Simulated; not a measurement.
We consider GaAlAs2 (model structure, P-4m2, No. 115, 4 atoms in the cell), described by dielectric-dependent PBEsol hybrid (plane waves, PAW).

Numerical settings: plane-wave cutoff 460 eV, 6×6×4 k mesh (along the axes of the cell as run), Fermi–Dirac smearing 0.01 eV, exact-exchange fraction 0.087 as found, scalar-relativistic PAW data made under PBE.

Cell (relaxed with PBEsol):

```
CELL_PARAMETERS angstrom
      4.00986     0.00000     0.00000
      0.00000     4.00986     0.00000
      0.00000     0.00000     5.66229
ATOMIC_POSITIONS crystal
  Ga 0.00000 0.00000 0.00000
  As 0.50000 0.00000 0.25016
  Al 0.50000 0.50000 0.50000
  As 0.00000 0.50000 0.74984
```

Problem. Give the computed band gap and smallest direct gap on the k points sampled.

Solution. 
- band gap = 1.48 eV (on the SCF k mesh)
- smallest direct gap on the k points sampled = 1.49 eV

Note: the relaxation could raise the start's symmetry but not lower it, so the cell can be a saddle point; cell and atoms aren't relaxed at this level (pressure -0.5 GPa).

Spin–orbit coupling is not included.

Computed values are for the static lattice.

The result took around 7 core-minutes (rough).

A model structure was made by putting elements into a prototype or built by hand; it is no filed structure, need not be a known phase, and can be a saddle point held by its symmetry.
